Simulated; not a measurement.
Consider Sc vacancy in ScPd (Pm-3m), neutral cell. All values below come from PBE, PAW (plane waves to 420 eV).

Cell of 36 host sites held at the relaxed PBE lattice; a 2×2×3 k-point mesh shifted by half a step; Fermi-Dirac width 0.10 eV, spin-restricted; finite-size errors left in. Energies are static. Forms of the defect that were not tried may lie lower. The order of the sites in energy changes with the mesh.

Barriers: single points on a 3×3×4 k-point mesh shifted by half a step at the bands' geometries (they differ from the bands' own by up to 0.15 eV, and are uncertain by about as much).

The step: Pd moves across to the other sublattice, leaving an antisite beside a new vacancy; the atom moves 3.04 Å along (-0.54, 0.54, -0.51) of the unit cell; from a vacant Sc site with 8 nearest neighbours to a vacant Pd site with 8 nearest neighbours, Pd on the Sc site 2.87 Å away; the moving atom starts with neighbours Pd at 3.06, 2 Pd at 3.23, 2 Pd at 3.51; Sc at 2.72, 2 Sc at 2.82, Sc at 2.83, 2 Sc at 2.85, Sc at 2.91 Å and ends with 2 Pd at 2.93, Pd at 2.95, Pd at 2.96, 3 Pd at 3.06; Sc at 2.76, 4 Sc at 3.02 Å.

Estimate the migration barrier of this step that PBE, PAW returns for this input.

0.56 eV forward and 0.45 eV backward. At the saddle the moving atom has neighbours 2 Pd at 2.84, Pd at 3.00, Pd at 3.50; 3 Sc at 2.78, 2 Sc at 3.51 Å. The saddle point's order was not checked, and it lies on a symmetry element of the cell, where a band can be held.
